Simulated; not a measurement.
## Sensitivity of a calculation on ZnS (P6_3mc, 16 atoms in the cell) to its settings

```
CELL_PARAMETERS angstrom
      3.72575     0.00000     0.00000
     -1.86287     3.22659     0.00000
      0.00000     0.00000    24.35083
ATOMIC_POSITIONS crystal
  Zn 0.33333 0.66667 0.74991
  Zn 0.66667 0.33333 0.24991
  Zn 0.33333 0.66667 0.12479
  Zn 0.66667 0.33333 0.62479
  Zn 0.00000 0.00000 0.00004
  Zn 0.00000 0.00000 0.50004
  Zn 0.66667 0.33333 0.87532
  Zn 0.33333 0.66667 0.37532
  S  0.00000 0.00000 0.59371
  S  0.00000 0.00000 0.09371
  S  0.66667 0.33333 0.96899
  S  0.33333 0.66667 0.46899
  S  0.33333 0.66667 0.21850
  S  0.66667 0.33333 0.71850
  S  0.66667 0.33333 0.34393
  S  0.33333 0.66667 0.84393
```

Base run A: HSE06, PAW files made with PBE run with an electronic-structure code, self-consistent single point.

Its settings: basis.ecutwfc = 420 eV; kpoints.mp_grid.grid = 3 3 1; hamiltonian.xc = hse06; hamiltonian.pseudopotentials = {kind: paw} (the program's default PAW files); scf.occupations.method = fixed.

The starting cell comes from a database of computed structures (which also holds hypothetical and non-ambient phases and stackings), without a prior relaxation at this level. Its lattice was rescaled by a random factor within 2.5 % of one. In the base run, with a pressure of about 9 GPa the cell is away from its equilibrium volume at this level. The program's pressure includes its estimate of the finite-basis (Pulay) stress.

ΔF is the free energy per atom less that of run A. A dash stands where there is no value to compare (another energy zero or no entropy term, no result, no spin, no clean gap, or a mesh too coarse for one). Total energies depend on the potentials, the functional and any Hubbard or dispersion term, so they are compared only between runs that share all of them.

Runs:
- B: hamiltonian.xc: hse06 → pbe [PBE]
- C: hamiltonian.xc: hse06 → pbe0 [PBE0]
- D: kpoints.mp_grid.grid: 3 3 1 → 2 2 1
- E: kpoints.mp_grid.grid: 3 3 1 → 5 5 1
- F: scf.convergence.dr2_threshold: default (1e-07 eV) → 1e-10 eV
- G: scf.mixing.algorithm: default (the program chose MSR1) → broyden; scf.mixing.beta: default → 0.02
- H: scf.mixing.preconditioner: default (the program chose none) → kerker; scf.mixing.q_tf: default → 1.5
- I: scf.exx.singularity: default → none

```csv
run,ΔF (meV/atom),pressure (GPa),largest force (eV/Å),gap on the mesh (eV),k-points
A,0.00,8.66,0.072,3.733,3
B,–,9.20,0.080,2.442,3
C,–,8.43,0.071,4.418,3
D,261.3,11.42,0.255,3.711,2
E,-51.4,7.92,0.036,3.715,5
F,0.00,8.66,0.072,3.733,3
G,0.00,8.66,0.072,3.733,3
H,0.00,8.66,0.072,3.733,3
I,–,8.27,0.072,3.737,3
```

Run E against A: The free energy falls by 51.4 meV/atom, the pressure goes from 8.66 to 7.92 GPa, the largest force goes from 0.072 to 0.036 eV/Å and the gap on the mesh goes from 3.733 to 3.715 eV.

Run D against A: The free energy goes up by 261 meV/atom, the pressure goes from 8.66 to 11.42 GPa, the largest force goes from 0.072 to 0.255 eV/Å and the gap on the mesh goes from 3.733 to 3.711 eV.

Keys are those of the program.
